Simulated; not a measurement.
Consider this model of amorphous Si24O50 on wurtzite AlN (0001). Atoms 1 to 144 are the crystal's; the lateral cell is the crystal's, and c was relaxed.

```yaml
crystal:
  lattice:
    - [9.39076, 0.00000, 0.00000]
    - [0.00000, 10.84352, 0.00000]
    - [0.00000, 0.00000, 26.46821]
  atoms:
    - { symbol: Al, position: [0.00184, 0.16340, 0.03322] }
    - { symbol: Al, position: [0.16587, 0.42715, 0.04189] }
    - { symbol: Al, position: [0.00422, 0.68388, 0.04331] }
    - { symbol: Al, position: [0.17030, 0.92269, 0.03233] }
    - { symbol: Al, position: [0.33103, 0.17753, 0.02960] }
    - { symbol: Al, position: [0.50130, 0.42444, 0.03395] }
    - { symbol: Al, position: [0.33608, 0.67341, 0.03250] }
    - { symbol: Al, position: [0.49917, 0.93200, 0.00887] }
    - { symbol: Al, position: [0.66124, 0.18292, 0.99981] }
    - { symbol: Al, position: [0.83287, 0.41856, 0.03676] }
    - { symbol: Al, position: [0.67852, 0.66716, 0.02668] }
    - { symbol: Al, position: [0.83803, 0.92100, 0.03353] }
    - { symbol: Al, position: [0.16830, 0.08800, 0.12976] }
    - { symbol: Al, position: [0.99825, 0.33465, 0.12971] }
    - { symbol: Al, position: [0.16834, 0.58795, 0.13287] }
    - { symbol: Al, position: [0.99935, 0.84203, 0.12911] }
    - { symbol: Al, position: [0.50038, 0.08730, 0.10240] }
    - { symbol: Al, position: [0.33360, 0.33509, 0.13076] }
    - { symbol: Al, position: [0.50038, 0.58773, 0.12607] }
    - { symbol: Al, position: [0.33165, 0.83672, 0.12643] }
    - { symbol: Al, position: [0.83265, 0.08462, 0.12993] }
    - { symbol: Al, position: [0.66376, 0.33997, 0.12779] }
    - { symbol: Al, position: [0.83292, 0.58740, 0.13129] }
    - { symbol: Al, position: [0.66578, 0.83465, 0.12685] }
    - { symbol: Al, position: [0.00013, 0.16658, 0.22455] }
    - { symbol: Al, position: [0.16548, 0.41555, 0.22452] }
    - { symbol: Al, position: [0.99857, 0.66832, 0.22423] }
    - { symbol: Al, position: [0.16702, 0.91738, 0.22326] }
    - { symbol: Al, position: [0.33536, 0.16601, 0.22310] }
    - { symbol: Al, position: [0.49901, 0.41839, 0.22339] }
    - { symbol: Al, position: [0.33425, 0.66784, 0.22379] }
    - { symbol: Al, position: [0.49885, 0.91720, 0.22071] }
    - { symbol: Al, position: [0.66406, 0.16727, 0.22112] }
    - { symbol: Al, position: [0.83160, 0.41659, 0.22409] }
    - { symbol: Al, position: [0.66427, 0.66690, 0.22393] }
    - { symbol: Al, position: [0.83099, 0.91607, 0.22353] }
    - { symbol: Al, position: [0.16727, 0.08052, 0.31823] }
    - { symbol: Al, position: [0.99721, 0.33074, 0.31893] }
    - { symbol: Al, position: [0.16512, 0.58014, 0.31813] }
    - { symbol: Al, position: [0.99898, 0.83078, 0.31759] }
    - { symbol: Al, position: [0.49819, 0.07932, 0.31678] }
    - { symbol: Al, position: [0.33173, 0.33000, 0.31866] }
    - { symbol: Al, position: [0.49824, 0.58032, 0.31913] }
    - { symbol: Al, position: [0.33311, 0.83098, 0.31796] }
    - { symbol: Al, position: [0.83077, 0.08058, 0.31690] }
    - { symbol: Al, position: [0.66315, 0.32980, 0.31787] }
    - { symbol: Al, position: [0.82971, 0.58011, 0.31866] }
    - { symbol: Al, position: [0.66231, 0.82982, 0.31815] }
    - { symbol: Al, position: [0.99926, 0.15938, 0.41077] }
    - { symbol: Al, position: [0.16340, 0.40996, 0.41339] }
    - { symbol: Al, position: [0.99573, 0.66009, 0.41137] }
    - { symbol: Al, position: [0.16644, 0.91071, 0.41223] }
    - { symbol: Al, position: [0.33390, 0.16145, 0.41463] }
    - { symbol: Al, position: [0.49589, 0.41103, 0.41414] }
    - { symbol: Al, position: [0.33052, 0.66191, 0.41256] }
    - { symbol: Al, position: [0.49651, 0.91252, 0.41490] }
    - { symbol: Al, position: [0.66187, 0.15744, 0.41105] }
    - { symbol: Al, position: [0.82474, 0.40865, 0.41362] }
    - { symbol: Al, position: [0.66257, 0.66097, 0.41499] }
    - { symbol: Al, position: [0.83004, 0.90940, 0.40986] }
    - { symbol: Al, position: [0.16915, 0.07363, 0.50499] }
    - { symbol: Al, position: [0.98924, 0.32228, 0.50470] }
    - { symbol: Al, position: [0.15927, 0.57663, 0.50275] }
    - { symbol: Al, position: [0.99722, 0.82518, 0.50319] }
    - { symbol: Al, position: [0.49209, 0.07702, 0.51879] }
    - { symbol: Al, position: [0.32744, 0.32958, 0.51179] }
    - { symbol: Al, position: [0.49228, 0.57625, 0.50926] }
    - { symbol: Al, position: [0.32977, 0.82708, 0.51033] }
    - { symbol: Al, position: [0.83134, 0.07192, 0.49875] }
    - { symbol: Al, position: [0.64823, 0.30885, 0.50707] }
    - { symbol: Al, position: [0.82990, 0.57062, 0.50803] }
    - { symbol: Al, position: [0.66278, 0.82936, 0.50742] }
    - { symbol: N, position: [0.17240, 0.08785, 0.99913] }
    - { symbol: N, position: [0.00430, 0.33337, 0.02693] }
    - { symbol: N, position: [0.15626, 0.59223, 0.01358] }
    - { symbol: N, position: [0.00462, 0.84071, 0.02044] }
    - { symbol: N, position: [0.50555, 0.09872, 0.02724] }
    - { symbol: N, position: [0.32285, 0.34992, 0.00883] }
    - { symbol: N, position: [0.50427, 0.58986, 0.01693] }
    - { symbol: N, position: [0.33823, 0.84060, 0.01991] }
    - { symbol: N, position: [0.84114, 0.08425, 0.00775] }
    - { symbol: N, position: [0.66672, 0.34239, 0.02103] }
    - { symbol: N, position: [0.87057, 0.57770, 0.00625] }
    - { symbol: N, position: [0.68363, 0.83244, 0.00411] }
    - { symbol: N, position: [0.99962, 0.16670, 0.10563] }
    - { symbol: N, position: [0.16692, 0.42210, 0.11132] }
    - { symbol: N, position: [0.00057, 0.67121, 0.11243] }
    - { symbol: N, position: [0.16615, 0.92556, 0.10610] }
    - { symbol: N, position: [0.32192, 0.17582, 0.10203] }
    - { symbol: N, position: [0.49398, 0.41999, 0.10656] }
    - { symbol: N, position: [0.32948, 0.66795, 0.10583] }
    - { symbol: N, position: [0.49866, 0.91521, 0.10682] }
    - { symbol: N, position: [0.66751, 0.17216, 0.11519] }
    - { symbol: N, position: [0.83472, 0.42327, 0.10887] }
    - { symbol: N, position: [0.67370, 0.66843, 0.10165] }
    - { symbol: N, position: [0.82979, 0.92138, 0.10583] }
    - { symbol: N, position: [0.16651, 0.08508, 0.20135] }
    - { symbol: N, position: [0.99855, 0.33269, 0.20180] }
    - { symbol: N, position: [0.16626, 0.58375, 0.20390] }
    - { symbol: N, position: [0.99916, 0.83566, 0.20154] }
    - { symbol: N, position: [0.49952, 0.08339, 0.20171] }
    - { symbol: N, position: [0.33253, 0.33343, 0.20206] }
    - { symbol: N, position: [0.49976, 0.58508, 0.19947] }
    - { symbol: N, position: [0.33076, 0.83277, 0.19979] }
    - { symbol: N, position: [0.83495, 0.08320, 0.20196] }
    - { symbol: N, position: [0.66533, 0.33670, 0.20113] }
    - { symbol: N, position: [0.83165, 0.58442, 0.20269] }
    - { symbol: N, position: [0.66652, 0.83166, 0.19958] }
    - { symbol: N, position: [0.99948, 0.16416, 0.29664] }
    - { symbol: N, position: [0.16432, 0.41325, 0.29668] }
    - { symbol: N, position: [0.99739, 0.66380, 0.29656] }
    - { symbol: N, position: [0.16588, 0.91439, 0.29560] }
    - { symbol: N, position: [0.33202, 0.16460, 0.29560] }
    - { symbol: N, position: [0.49728, 0.41509, 0.29588] }
    - { symbol: N, position: [0.33243, 0.66405, 0.29620] }
    - { symbol: N, position: [0.49837, 0.91309, 0.29414] }
    - { symbol: N, position: [0.66502, 0.16448, 0.29485] }
    - { symbol: N, position: [0.83103, 0.41383, 0.29644] }
    - { symbol: N, position: [0.66382, 0.66368, 0.29600] }
    - { symbol: N, position: [0.83036, 0.91296, 0.29589] }
    - { symbol: N, position: [0.16750, 0.07810, 0.39062] }
    - { symbol: N, position: [0.99510, 0.32816, 0.39164] }
    - { symbol: N, position: [0.16378, 0.57678, 0.39064] }
    - { symbol: N, position: [0.99918, 0.82754, 0.38971] }
    - { symbol: N, position: [0.49567, 0.07645, 0.38935] }
    - { symbol: N, position: [0.33007, 0.32772, 0.39132] }
    - { symbol: N, position: [0.49761, 0.57757, 0.39149] }
    - { symbol: N, position: [0.33223, 0.82818, 0.39020] }
    - { symbol: N, position: [0.83161, 0.07734, 0.38909] }
    - { symbol: N, position: [0.66033, 0.32601, 0.39035] }
    - { symbol: N, position: [0.82765, 0.57646, 0.39135] }
    - { symbol: N, position: [0.66147, 0.82662, 0.39065] }
    - { symbol: N, position: [0.00063, 0.15452, 0.48327] }
    - { symbol: N, position: [0.15818, 0.40840, 0.48673] }
    - { symbol: N, position: [0.99349, 0.65804, 0.48327] }
    - { symbol: N, position: [0.16571, 0.90929, 0.48476] }
    - { symbol: N, position: [0.33139, 0.16265, 0.48788] }
    - { symbol: N, position: [0.49447, 0.40962, 0.48683] }
    - { symbol: N, position: [0.32711, 0.65940, 0.48411] }
    - { symbol: N, position: [0.49522, 0.91070, 0.48739] }
    - { symbol: N, position: [0.66329, 0.14797, 0.48227] }
    - { symbol: N, position: [0.81743, 0.40191, 0.48661] }
    - { symbol: N, position: [0.66269, 0.65887, 0.48910] }
    - { symbol: N, position: [0.83053, 0.90687, 0.48103] }
    - { symbol: Si, position: [0.35914, 0.63279, 0.71132] }
    - { symbol: Si, position: [0.28891, 0.04825, 0.62119] }
    - { symbol: Si, position: [0.16281, 0.11189, 0.93148] }
    - { symbol: Si, position: [0.84046, 0.90999, 0.59130] }
    - { symbol: Si, position: [0.31567, 0.65437, 0.59554] }
    - { symbol: Si, position: [0.96062, 0.43484, 0.70396] }
    - { symbol: Si, position: [0.67628, 0.30800, 0.69847] }
    - { symbol: Si, position: [0.36257, 0.52043, 0.86029] }
    - { symbol: Si, position: [0.64124, 0.69109, 0.75139] }
    - { symbol: Si, position: [0.54512, 0.77138, 0.85030] }
    - { symbol: Si, position: [0.84058, 0.08910, 0.94046] }
    - { symbol: Si, position: [0.00506, 0.56632, 0.60959] }
    - { symbol: Si, position: [0.67081, 0.87260, 0.93937] }
    - { symbol: Si, position: [0.89990, 0.78271, 0.68204] }
    - { symbol: Si, position: [0.26267, 0.37111, 0.94692] }
    - { symbol: Si, position: [0.50794, 0.44262, 0.76765] }
    - { symbol: Si, position: [0.07258, 0.67750, 0.75994] }
    - { symbol: Si, position: [0.02628, 0.55941, 0.96619] }
    - { symbol: Si, position: [0.99327, 0.15775, 0.59392] }
    - { symbol: Si, position: [0.13918, 0.95778, 0.73054] }
    - { symbol: Si, position: [0.45578, 0.26649, 0.60982] }
    - { symbol: Si, position: [0.26893, 0.91688, 0.84621] }
    - { symbol: Si, position: [0.94538, 0.17509, 0.71020] }
    - { symbol: Si, position: [0.09871, 0.67375, 0.86531] }
    - { symbol: O, position: [0.64770, 0.77875, 0.80043] }
    - { symbol: O, position: [0.03765, 0.45450, 0.64968] }
    - { symbol: O, position: [0.00242, 0.70215, 0.81466] }
    - { symbol: O, position: [0.37221, 0.46226, 0.91684] }
    - { symbol: O, position: [0.01264, 0.05798, 0.74080] }
    - { symbol: O, position: [0.63337, 0.54842, 0.77113] }
    - { symbol: O, position: [0.00771, 0.64812, 0.91618] }
    - { symbol: O, position: [0.70831, 0.18181, 0.93331] }
    - { symbol: O, position: [0.86071, 0.06304, 0.57403] }
    - { symbol: O, position: [0.56282, 0.21738, 0.56365] }
    - { symbol: O, position: [0.65026, 0.76056, 0.89868] }
    - { symbol: O, position: [0.29907, 0.79195, 0.57523] }
    - { symbol: O, position: [0.22683, 0.02321, 0.88642] }
    - { symbol: O, position: [0.77160, 0.18112, 0.70615] }
    - { symbol: O, position: [0.68731, 0.86453, 0.57311] }
    - { symbol: O, position: [0.50020, 0.71884, 0.71698] }
    - { symbol: O, position: [0.81231, 0.94836, 0.91940] }
    - { symbol: O, position: [0.22223, 0.97381, 0.67551] }
    - { symbol: O, position: [0.97713, 0.84049, 0.56924] }
    - { symbol: O, position: [0.39730, 0.01057, 0.57671] }
    - { symbol: O, position: [0.25361, 0.23782, 0.91968] }
    - { symbol: O, position: [0.42350, 0.41957, 0.82028] }
    - { symbol: O, position: [0.33453, 0.34177, 0.57941] }
    - { symbol: O, position: [0.45207, 0.64530, 0.85225] }
    - { symbol: O, position: [0.77988, 0.72171, 0.71698] }
    - { symbol: O, position: [0.87295, 0.55174, 0.57286] }
    - { symbol: O, position: [0.97455, 0.29019, 0.57027] }
    - { symbol: O, position: [0.21873, 0.94079, 0.78509] }
    - { symbol: O, position: [0.09575, 0.42799, 0.94391] }
    - { symbol: O, position: [0.57272, 0.32350, 0.65017] }
    - { symbol: O, position: [0.52484, 0.95030, 0.94204] }
    - { symbol: O, position: [0.85318, 0.90809, 0.65425] }
    - { symbol: O, position: [0.03458, 0.81609, 0.72559] }
    - { symbol: O, position: [0.00935, 0.30601, 0.73169] }
    - { symbol: O, position: [0.19450, 0.55287, 0.85028] }
    - { symbol: O, position: [0.99492, 0.13356, 0.91802] }
    - { symbol: O, position: [0.36399, 0.16903, 0.64673] }
    - { symbol: O, position: [0.29054, 0.64683, 0.65653] }
    - { symbol: O, position: [0.00488, 0.15784, 0.65382] }
    - { symbol: O, position: [0.19496, 0.79556, 0.87119] }
    - { symbol: O, position: [0.97883, 0.68422, 0.64753] }
    - { symbol: O, position: [0.15671, 0.58402, 0.57549] }
    - { symbol: O, position: [0.58089, 0.31494, 0.75005] }
    - { symbol: O, position: [0.24318, 0.68081, 0.75391] }
    - { symbol: O, position: [0.39423, 0.48968, 0.72462] }
    - { symbol: O, position: [0.14593, 0.08302, 0.58015] }
    - { symbol: O, position: [0.00194, 0.55254, 0.73958] }
    - { symbol: O, position: [0.43848, 0.88936, 0.84332] }
    - { symbol: O, position: [0.45464, 0.58350, 0.57554] }
    - { symbol: O, position: [0.78899, 0.42419, 0.69523] }
```

Computed with PBE, scalar-relativistic without spin-orbit coupling (plane waves to 420 eV, PAW).

The film was packed at random, melted and quenched on the CHGNet potential while the crystal's atoms were held, annealed with the faces free, and all was then relaxed with DFT. O and N atoms were pushed apart under 1.9 Å during the dynamics, to hinder bonds among them. The hot cell started wider than the set density and was brought back towards it in steps. It is the lowest in DFT energy of 8 quenches. It is a model cell: composition and starting density were chosen by hand. No dispersion term was used.

Cut-offs for bonds: Al-Al 2.66 Å, Al-N 2.22 Å, Al-Si 2.55 Å, Al-O 2.24 Å, N-N 1.70 Å, N-Si 2.18 Å, N-O 1.64 Å, Si-Si 2.60 Å, Si-O 2.00 Å, O-O 1.58 Å. Two cations that share two anions don't count as bonded, nor two that share one unless they lie closer than Al-Al 2.59 Å, Al-Si 2.48 Å, Si-Si 2.38 Å.

Q: Which bonds join crystal and film, and how many per nm² of interface (two interfaces a cell)?

A: Al-O: 15 (7.4 per nm²), N-Si: 6 (2.9 per nm²).

Q: Give the coordination and bond lengths of the film's atoms.

A: 
| Property | Value |
|---|---|
| Mean coordination of Si by anions | 4.00 (24 with 4) |
| Mean coordination of O | 2.10 (45 with 2, 5 with 3) |
| Mean Si-O bond | 1.642 Å (spread 0.045 Å, 90 counted) |
| Bond angle at Si | mean 109.4°, spread 6.5° |
| Bond angle at O | mean 129.8°, spread 17.9° |

Q: How many Si atoms have 0, 1, 2, 3 and 4 or more oxygen neighbours?

A: 2: 1, 3: 4, 4: 19.
